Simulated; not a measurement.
Cell of cubic LaNiO3 (0 0 1) on tetragonal PbTiO3 (0 0 1) (film strained to the substrate, started from cuts of the bulks and a machine-learned relaxation; slabs Pb3Ti3O9 and La3Ni2O7, which can lie off the formulas), relaxed at this level with a, b, gamma of the cell held:

```yaml
crystal:
  lattice:
    - [3.82955, 0.00144, -0.27000]
    - [0.00021, 3.83892, 0.02529]
    - [-0.19662, 1.77025, 24.72544]
  atoms:
    - { symbol: Pb, position: [0.85629, 0.77602, 0.16467] }
    - { symbol: Ti, position: [0.30254, 0.32387, 0.06880] }
    - { symbol: O, position: [0.33796, 0.28660, 0.14267] }
    - { symbol: O, position: [0.29247, 0.83131, 0.05412] }
    - { symbol: O, position: [0.79305, 0.33130, 0.05420] }
    - { symbol: Pb, position: [0.93896, 0.68574, 0.34388] }
    - { symbol: Ti, position: [0.39778, 0.23325, 0.24965] }
    - { symbol: O, position: [0.43571, 0.19629, 0.32290] }
    - { symbol: O, position: [0.38582, 0.74053, 0.23443] }
    - { symbol: O, position: [0.88700, 0.24038, 0.23437] }
    - { symbol: Pb, position: [0.90074, 0.59175, 0.53028] }
    - { symbol: Ti, position: [0.47754, 0.14306, 0.42832] }
    - { symbol: O, position: [0.53716, 0.10581, 0.50244] }
    - { symbol: O, position: [0.48620, 0.65042, 0.41416] }
    - { symbol: O, position: [0.98047, 0.15126, 0.41260] }
    - { symbol: La, position: [0.60133, 0.02231, 0.66840] }
    - { symbol: Ni, position: [0.13267, 0.48759, 0.73852] }
    - { symbol: O, position: [0.12378, 0.99465, 0.72451] }
    - { symbol: O, position: [0.62925, 0.48901, 0.73397] }
    - { symbol: O, position: [0.68628, 0.55128, 0.61063] }
    - { symbol: La, position: [0.68069, 0.94494, 0.82909] }
    - { symbol: Ni, position: [0.21478, 0.40885, 0.90009] }
    - { symbol: O, position: [0.21440, 0.91038, 0.89700] }
    - { symbol: O, position: [0.71365, 0.40998, 0.89777] }
    - { symbol: O, position: [0.17374, 0.44810, 0.82205] }
    - { symbol: La, position: [0.75811, 0.86722, 0.98277] }
    - { symbol: O, position: [0.25342, 0.36988, 0.97737] }
```

These are PBE (plane waves to 420 eV, PAW) values and carry that method's errors. Spin–orbit coupling is left out; the runs are not spin-polarised. Its k-point mesh 8×8×1, Fermi–Dirac width 0.05 eV.

Give the plane-averaged electrostatic potential energy of an electron along the normal (the smooth PAW potential), about its mean over the cell.

(z (Å), V (eV)): (0.000, -2.33); (0.274, 1.72); (0.411, 3.36); (0.684, 4.27); (0.821, 2.32); (1.095, -2.88); (1.232, -4.89); (1.506, -5.60); (1.643, -4.31); (1.916, 0.08); (2.053, 2.18); (2.327, 4.77); (2.464, 5.98); (2.738, 7.25); (2.874, 6.81); (3.148, 3.21); (3.285, 0.59); (3.559, -3.32); (3.696, -3.89); (3.969, -2.97); (4.106, -1.99); (4.380, -0.63); (4.517, 0.17); (4.791, 2.83); (4.928, 4.26); (5.201, 3.64); (5.338, 1.10); (5.612, -4.02); (5.749, -5.57); (6.023, -5.15); (6.160, -3.52); (6.433, 0.99); (6.570, 2.51); (6.844, 4.92); (6.981, 5.96); (7.255, 6.55); (7.391, 5.49); (7.665, 0.94); (7.802, -1.60); (8.076, -4.38); (8.213, -4.40); (8.486, -2.90); (8.623, -1.90); (8.897, -0.53); (9.034, 0.55); (9.308, 3.46); (9.445, 4.40); (9.718, 1.18); (9.855, -1.53); (10.129, -5.77); (10.266, -6.37); (10.540, -4.27); (10.677, -2.14); (10.950, 2.05); (11.087, 3.31); (11.361, 5.83); (11.498, 6.68); (11.772, 6.43); (11.908, 5.14); (12.182, 1.21); (12.319, -1.11); (12.593, -3.78); (12.730, -3.86); (13.003, -2.58); (13.140, -2.06); (13.414, -1.23); (13.551, -0.31); (13.825, 3.00); (13.962, 4.95); (14.235, 7.22); (14.372, 7.42); (14.646, 5.96); (14.783, 5.03); (15.057, 3.63); (15.194, 3.34); (15.467, 2.98); (15.604, 2.41); (15.878, -0.43); (16.015, -1.90); (16.289, -3.18); (16.425, -3.23); (16.699, -2.98); (16.836, -2.41); (17.110, 0.02); (17.247, 0.96); (17.521, -0.83); (17.657, -3.30); (17.931, -7.26); (18.068, -7.68); (18.342, -4.56); (18.479, -1.58); (18.752, 3.88); (18.889, 5.56); (19.163, 6.50); (19.300, 5.95); (19.574, 3.14); (19.711, 0.44); (19.984, -4.68); (20.121, -6.14); (20.395, -6.47); (20.532, -5.80); (20.806, -3.13); (20.942, -1.20); (21.216, 2.14); (21.353, 3.01); (21.627, -0.68); (21.764, -3.68); (22.038, -8.03); (22.174, -8.24); (22.448, -4.23); (22.585, -0.95); (22.859, 4.87); (22.996, 5.75); (23.269, 4.71); (23.406, 2.87); (23.680, -2.58); (23.817, -4.68); (24.091, -6.30); (24.228, -6.03); (24.501, -4.12)
